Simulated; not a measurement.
Cl interstitial in silicon. All values below come from PBE, PAW (plane waves to 420 eV).

Input:

Input:
```yaml
crystal:
  lattice:
    - [10.93972682, 0.0, 0.0]
    - [0.0, 10.93972682, 0.0]
    - [0.0, 0.0, 10.93972682]
  atoms:
    - { symbol: Si, position: [0.0004933167, 0.0006687709, 0.0004834798] }
    - { symbol: Si, position: [-0.0026225038, 0.249804016, 0.2496082883] }
    - { symbol: Si, position: [0.1257584606, 0.1258871037, 0.1257093477] }
    - { symbol: Si, position: [0.1184991671, 0.3752643665, 0.3751278422] }
    - { symbol: Si, position: [0.2496354624, -0.0024905567, 0.2496394209] }
    - { symbol: Si, position: [0.2496332456, 0.249822045, -0.0026585609] }
    - { symbol: Si, position: [0.3751023999, 0.1186294689, 0.3751439233] }
    - { symbol: Si, position: [0.3751260437, 0.3753246927, 0.1184501037] }
    - { symbol: Si, position: [-0.0009168597, -0.0006359209, 0.5004718032] }
    - { symbol: Si, position: [-0.0008337648, 0.2499495981, 0.7511190928] }
    - { symbol: Si, position: [0.1212983128, 0.1215394421, 0.6288657244] }
    - { symbol: Si, position: [0.1236190824, 0.3753366939, 0.8751641011] }
    - { symbol: Si, position: [0.2497338883, -0.0006039611, 0.7510834022] }
    - { symbol: Si, position: [0.2451698521, 0.2453436837, 0.5051152003] }
    - { symbol: Si, position: [0.3751349721, 0.1238564961, 0.8751040156] }
    - { symbol: Si, position: [0.3750762408, 0.3752612865, 0.6318282022] }
    - { symbol: Si, position: [-0.0008978636, 0.5006292056, -0.0007773032] }
    - { symbol: Si, position: [-0.0008260028, 0.7512842533, 0.2497958336] }
    - { symbol: Si, position: [0.121385554, 0.6290132625, 0.1214090828] }
    - { symbol: Si, position: [0.1236334799, 0.8753373122, 0.3751733681] }
    - { symbol: Si, position: [0.2452196938, 0.5052231269, 0.2452321886] }
    - { symbol: Si, position: [0.2497552818, 0.7512557421, -0.0007939178] }
    - { symbol: Si, position: [0.3750982429, 0.6319689758, 0.375119147] }
    - { symbol: Si, position: [0.375120564, 0.8752756142, 0.1236737861] }
    - { symbol: Si, position: [-0.0026517518, 0.5007681211, 0.5005673283] }
    - { symbol: Si, position: [0.0004727613, 0.7499420221, 0.7497573548] }
    - { symbol: Si, position: [0.1256982927, 0.624698775, 0.6245150528] }
    - { symbol: Si, position: [0.1252743173, 0.8752912492, 0.8751165029] }
    - { symbol: Si, position: [0.2496409994, 0.5007841673, 0.7529393133] }
    - { symbol: Si, position: [0.2496414771, 0.7531102532, 0.500602864] }
    - { symbol: Si, position: [0.3750992055, 0.6268377539, 0.8751218802] }
    - { symbol: Si, position: [0.3750960657, 0.8753382108, 0.6266217806] }
    - { symbol: Si, position: [0.500401476, -0.0006562603, -0.0008222382] }
    - { symbol: Si, position: [0.5049990042, 0.2454500894, 0.2452814279] }
    - { symbol: Si, position: [0.6287650681, 0.1216078636, 0.1214169314] }
    - { symbol: Si, position: [0.6317646364, 0.375342383, 0.375162865] }
    - { symbol: Si, position: [0.7510155645, -0.0006610628, 0.2497659768] }
    - { symbol: Si, position: [0.7510303173, 0.2499372871, -0.0008264245] }
    - { symbol: Si, position: [0.875100211, 0.1238454619, 0.3750704201] }
    - { symbol: Si, position: [0.8750897475, 0.3752410528, 0.123658761] }
    - { symbol: Si, position: [0.5006217499, -0.0025294346, 0.5005687774] }
    - { symbol: Si, position: [0.500649307, 0.2497891113, 0.7528647003] }
    - { symbol: Si, position: [0.6245673805, 0.1258516667, 0.6244709532] }
    - { symbol: Si, position: [0.6266178987, 0.3752772954, 0.8750884605] }
    - { symbol: Si, position: [0.749758631, 0.0006563918, 0.7497584741] }
    - { symbol: Si, position: [0.752927555, 0.2498290608, 0.5005822474] }
    - { symbol: Si, position: [0.8751074939, 0.1254451339, 0.8751363432] }
    - { symbol: Si, position: [0.8751309387, 0.3752866102, 0.6265897527] }
    - { symbol: Si, position: [0.5005861004, 0.5007608748, -0.0027481467] }
    - { symbol: Si, position: [0.5006106158, 0.7530326149, 0.2496103598] }
    - { symbol: Si, position: [0.6244740838, 0.6246226907, 0.1256934155] }
    - { symbol: Si, position: [0.6265915204, 0.8752421485, 0.3751145017] }
    - { symbol: Si, position: [0.7529042456, 0.5007845612, 0.2496273986] }
    - { symbol: Si, position: [0.7497178041, 0.7498859289, 0.0005125317] }
    - { symbol: Si, position: [0.8751140586, 0.6267712134, 0.3751209561] }
    - { symbol: Si, position: [0.8751110799, 0.8753041719, 0.1252370975] }
    - { symbol: Si, position: [0.5049590399, 0.5052226032, 0.5050978477] }
    - { symbol: Si, position: [0.5004788249, 0.7512718058, 0.7510609752] }
    - { symbol: Si, position: [0.6288231437, 0.6290380513, 0.6288488036] }
    - { symbol: Si, position: [0.6249854026, 0.8753157131, 0.8751381001] }
    - { symbol: Si, position: [0.7510613093, 0.500646249, 0.751054862] }
    - { symbol: Si, position: [0.751069655, 0.751232314, 0.5004697706] }
    - { symbol: Si, position: [0.8751063421, 0.6251613334, 0.8751188692] }
    - { symbol: Si, position: [0.8750886682, 0.8752803417, 0.6249829911] }
    - { symbol: Cl, position: [0.3751110311, 0.375269995, 0.3751467912] }
  host:
    repeats: [2, 2, 2]
    atoms:
      - { symbol: Si, position: [0.0, 0.0, 0.0] }
      - { symbol: Si, position: [0.0, 0.5, 0.5] }
      - { symbol: Si, position: [0.25, 0.25, 0.25] }
      - { symbol: Si, position: [0.25, 0.75, 0.75] }
      - { symbol: Si, position: [0.5, 0.0, 0.5] }
      - { symbol: Si, position: [0.5, 0.5, 0.0] }
      - { symbol: Si, position: [0.75, 0.25, 0.75] }
      - { symbol: Si, position: [0.75, 0.75, 0.25] }
basis:
  ecutwfc: 420
  ecutrho_ratio: 4
  xc_grid: 2
kpoints:
  mp_grid: { grid: [2, 2, 2], shift: [0.5, 0.5, 0.5] }
hamiltonian:
  xc: pbe
  dispersion: none
  pseudopotentials: { paw: { folder: ./paw }, kind: paw }
total_charge: -1
scf:
  n_extra_bands: 10
  occupations: { method: fermi_dirac, width: 0.01 }
checkpoint:
  read: qn1m0.run
  write: qn1m0.mesh.run
  write_every: 1000
  write_wavefunctions: false
output:
  forces: true
  charged_corrections:
    epsilon: 12.975
    static_epsilon: 12.975
    defect_position: [0.375, 0.375, 0.375]
  eigenvalues: true
  eigenstates:
    kpoints:
      - [0.0, 0.0, 0.0]
    e_range: [-1.6, 1.6]
    localisation: true
```

Output (later SCF tables left out, long numbers rounded):

```
WARN dft: RAYON_NUM_THREADS=4 ignored (pool sized by the plan → 4); use --threads N
Pseudopotentials: kind: paw
Pseudopotential: Si, paw, valence charge 4
Pseudopotential: Cl, paw, valence charge 7
Functional definition: PBE
Crystal: 65 atoms, lattice volume = 1309.241 Å³
Basis set: ecut = 420 eV, 25677 PW (Γ), exchange–correlation on 150×150×150 points (8 copies of the dense FFT grid, shifted against one another)
Bands: 142, of which v1, the nominal top of the filled ones, is band 132 counted from 1 (131 counted from 0)
Symmetry: 1 space group operations
Space group: P1 (ITA 1), of the structure as read, at distance tolerance 1.1e-4 Å
k-points: 4 of 8 (time reversal used)
Initial density: read from a saved state, or passed on in memory by an earlier SCF of this step, an earlier step, the calling program or the single point that …
Stability of the state it starts from, as read at its close in the unpolarized treatment …
Initial wavefunctions: pseudopotential atomic-orbital guess
Eigensolver: davidson
Functional: x = pbe(κ = 0.804, μ = 0.219515), c = pbe(β = 0.066725)
iter 1 solved again at ethr=2.85e-7 eV; its pass at ethr=3.10e-3 eV (dr2=7.53e-4 eV) is discarded
SCF iter   1: F=—  HF=-41761.743707 eV  |F-HF|=—  |Δ(HF+E_count)|=         —  Δρ=2.10e-6  dr2=9.67e-8  ethr=2.85e-7  ⟨swp⟩=4.0  Hψ=5465  notcnv=0
all-band conjugate gradients solve this SCF's bands
preconditioner: auto → Resta (q_TF=auto, 2.089 Å⁻¹)
SCF iter   2: F=—  HF=-41761.743014 eV  |F-HF|=—  |Δ(HF+E_count)|=   6.92e-4  Δρ=1.30e-6  dr2=3.78e-8  ethr=3.66e-11  ⟨swp⟩=11.2  Hψ=3549  notcnv=0
SCF iter   3: F=-41761.743014 eV  HF=-41761.743014 eV  |F-HF|=3.48e-9  |Δ(HF+E_count)|=   1.94e-8  Δρ=5.06e-7  dr2=6.47e-9  ethr=1.43e-11  ⟨swp⟩=2.0  Hψ=1779  notcnv=0
SCF 1 converged in 3 iterations: F = -41761.743014 eV  dr2 = 6.47e-9
NSCF: frozen V_eff on 1 k-points
SCF converged after 3 iterations
Stability not checked: this state was not tested for a lower state beside it, because too few of the mixer's solves of this state at the end of the SCF gave a …
Free energy (F): -41761.743014 eV
Harris-Foulkes:  -41761.743014 eV  (|F-HF|=3.48e-9)
Internal energy: -41761.743014 eV  (E = F + TS)
E sigma→0 (E₀):  -41761.743014 eV
Fermi energy:    6.518211 eV
--- Per-component energies (eV) ---
  E_band       = 283.365488
  E_kinetic    = 2763.733832
  E_local      = -2009.496877  (includes V_loc(G=0)·N_el)
  E_nonlocal   = 1488.988720
  E_hartree    = 661.543748
  E_xc         = -3725.919404
  E_vxc        = -3179.077401  (∫ρ·V_xc dr)
  E_paw        = -33398.584490  (= ΣΔE_a)
  E_vpaw       = -103.872861  (= ΣTr[D̂ρ^β])
  E_aug_tail   = 0.002542  (compensation charges beyond the density's cutoff)
  E_ewald      = -7542.011085
  E_smearing   = -0.000000  (= −TS)
  E_closure    = -0.000000  (closes the sum)
  E_deformation_potential = -12.455337  (in the stress; not in F)
  Σ components = -41761.743014   (vs F -41761.743014, Δ=0.00e0)
  [band-id]    e_kinetic+e_local+e_nonlocal+2·e_hartree+e_vxc+e_vpaw+e_augmentation_tail = 283.365450   (vs E_band 283.365488, Δ=-3.74e-5)
--- Forces (eV/Å), atoms counted from 1 ---
  atom   1  Si     0.00082154     0.00023487     0.00028406
  atom   2  Si     0.00027511    -0.00199954     0.00075327
  atom   3  Si    -0.00017760     0.00129264     0.00151464
  atom   4  Si    -0.00531041     0.00136767    -0.00014333
  atom   5  Si    -0.00117916     0.00060594     0.00143685
  atom   6  Si     0.00044055     0.00086896     0.00004719
  atom   7  Si     0.00108932    -0.00323315     0.00034427
  atom   8  Si    -0.00049184    -0.00080764    -0.00296582
  atom   9  Si     0.00107838    -0.00175002    -0.00737524
  atom  10  Si    -0.00194111     0.00905357    -0.00103004
  atom  11  Si     0.00103940     0.00086665     0.00232763
  atom  12  Si     0.00212465    -0.00210022    -0.00019240
  atom  13  Si     0.00812121    -0.00277227     0.00022973
  atom  14  Si    -0.00293521    -0.00354874    -0.00128375
  atom  15  Si    -0.00269614     0.00084144     0.00020405
  atom  16  Si     0.00216778     0.00186654     0.00291895
  atom  17  Si     0.00208088    -0.00314245    -0.00313531
  atom  18  Si    -0.00094157    -0.00030742     0.00473649
  atom  19  Si    -0.00384115     0.00188996     0.00072748
  atom  20  Si     0.00033970    -0.00025269    -0.00311733
  atom  21  Si    -0.00434731     0.00118803    -0.00513434
  atom  22  Si     0.00518075     0.00021837    -0.00177770
  atom  23  Si     0.00118015     0.00338482     0.00215571
  atom  24  Si    -0.00151899     0.00067102     0.00096848
  atom  25  Si     0.00022669     0.00038717     0.00378646
  atom  26  Si     0.00219817    -0.00236145    -0.00110255
  atom  27  Si     0.00519372    -0.00283485    -0.00226429
  atom  28  Si    -0.00083644     0.00132081     0.00130146
  atom  29  Si    -0.00490689     0.00388479    -0.00204608
  atom  30  Si    -0.00283132    -0.00213083     0.00437512
  atom  31  Si     0.00202340    -0.00458065    -0.00126385
  atom  32  Si     0.00175709    -0.00098934    -0.00296038
  atom  33  Si    -0.00082358     0.00027496    -0.00100704
  atom  34  Si     0.00397017    -0.00600852    -0.00698570
  atom  35  Si     0.00166992    -0.00359386    -0.00078170
  atom  36  Si     0.00428899     0.00098108     0.00053898
  atom  37  Si     0.00286465     0.00035607     0.00298476
  atom  38  Si     0.00097914     0.00356040     0.00039008
  atom  39  Si    -0.00017239    -0.00014484    -0.00017425
  atom  40  Si    -0.00019502     0.00241285     0.00236312
  atom  41  Si    -0.00159838     0.00277834     0.00388029
  atom  42  Si     0.00113978    -0.00247137    -0.00139595
  atom  43  Si    -0.00463909     0.00439184    -0.00205282
  atom  44  Si    -0.00316969     0.00111629    -0.00055847
  atom  45  Si    -0.00061552     0.00133005     0.00029707
  atom  46  Si    -0.00281200    -0.00149364     0.00172736
  atom  47  Si    -0.00022827    -0.00016200     0.00024371
  atom  48  Si     0.00126057     0.00148195    -0.00042503
  atom  49  Si    -0.00002367     0.00140940     0.00329757
  atom  50  Si     0.00106896    -0.00089232     0.00073590
  atom  51  Si     0.00016601    -0.00056874     0.00192742
  atom  52  Si    -0.00110730     0.00070157    -0.00212762
  atom  53  Si    -0.00258723    -0.00082236     0.00076243
  atom  54  Si     0.00051781     0.00264389    -0.00093000
  atom  55  Si     0.00165249    -0.00070642    -0.00211920
  atom  56  Si    -0.00160808    -0.00090997     0.00423879
  atom  57  Si     0.00509102     0.00214912    -0.00030011
  atom  58  Si    -0.00767427     0.00343795     0.00276165
  atom  59  Si     0.00195362    -0.00028312     0.00162406
  atom  60  Si    -0.00327710    -0.00129850     0.00158601
  atom  61  Si     0.00258450    -0.00522755    -0.00044996
  atom  62  Si    -0.00053954    -0.00094342    -0.00561953
  atom  63  Si    -0.00063649    -0.00221395     0.00094957
  atom  64  Si     0.00087383     0.00053841    -0.00011145
  atom  65  Cl    -0.00176138     0.00103980     0.00241200
  max |Σ_I F_I| component: 4.63e-6 eV/Å
--- Charged-cell corrections in eV (Makov–Payne, q = -1.000 e, ε = 12.975) ---
  F (periodic)     = -41761.743014  (uncorrected; the corrections below are reported, never added to it)
  E_corr1          = +0.143917  (monopole, q²α_M/2εL)
  F Makov-Payne    = -41761.599097  (F + E_corr1; no measured alignment; for a localised charge, not one spread in a band: unchecked)
  no potential alignment in this run, which stands beside a crystal …
--- Band table (eV) ---
  k-point 0: bands = [bands 121 to 142 of 142] ["4.8741", "4.9188", "5.0289", "5.0290", "5.3239", "5.3241", "5.3644", "5.4381", "5.6982", "5.6990", "5.9918", "5.9924", "7.0442", "7.0445", "7.1329", "7.4847", "7.4848", "7.5336", "7.7165", "7.9984", "7.9987", "8.0020"]
  k-point 1: bands = [bands 121 to 142 of 142] ["4.8740", "4.9185", "5.0289", "5.0290", "5.3239", "5.3241", "5.3644", "5.4378", "5.6986", "5.6992", "5.9919", "5.9923", "7.0442", "7.0444", "7.1331", "7.4847", "7.4848", "7.5336", "7.7165", "7.9984", "7.9986", "8.0020"]
  k-point 2: bands = [bands 121 to 142 of 142] ["4.8742", "4.9189", "5.0289", "5.0291", "5.3240", "5.3242", "5.3642", "5.4378", "5.6983", "5.6990", "5.9920", "5.9922", "7.0442", "7.0444", "7.1330", "7.4847", "7.4849", "7.5336", "7.7165", "7.9986", "7.9987", "8.0020"]
  k-point 3: bands = [bands 121 to 142 of 142] ["4.8742", "4.9192", "5.0290", "5.0291", "5.3241", "5.3242", "5.3641", "5.4384", "5.6981", "5.6984", "5.9919", "5.9923", "7.0443", "7.0444", "7.1329", "7.4847", "7.4848", "7.5335", "7.7166", "7.9987", "7.9988", "8.0020"]
```
